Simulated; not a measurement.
Consider GeTe (space group R3m, No. 160).

```
GeTe
1.0
    2.11331     1.22012     3.63992
   -2.11331     1.22012     3.63992
    0.00000    -2.44024     3.63992
Ge Te
1 1
Direct
  0.23423   0.23423   0.23423
  0.76577   0.76577   0.76577
```

Cartesian axes are those of the cell as printed.

All numbers come from PBE (plane waves to 420 eV, PAW, no spin-orbit coupling).

Perturbation: uniaxial strain ε_yy = +1.34 %, all other strain components held at zero, atoms relaxed at fixed cell.

Predict the stress tensor and what it implies for the stiffness.

Stress of the strained cell less that of the base (GPa, compression positive):
```
  -0.22    0.00    0.00
   0.00   -1.12   -0.20
   0.00   -0.20   -0.22
```

Then −Δσ_ii/ε with ε = 0.0134 gives secant stiffness values (nonlinear terms included at this strain): C22 ≈ 83 GPa.

Whether these cells are dynamically stable was not tested.

The program is an electronic-structure code.
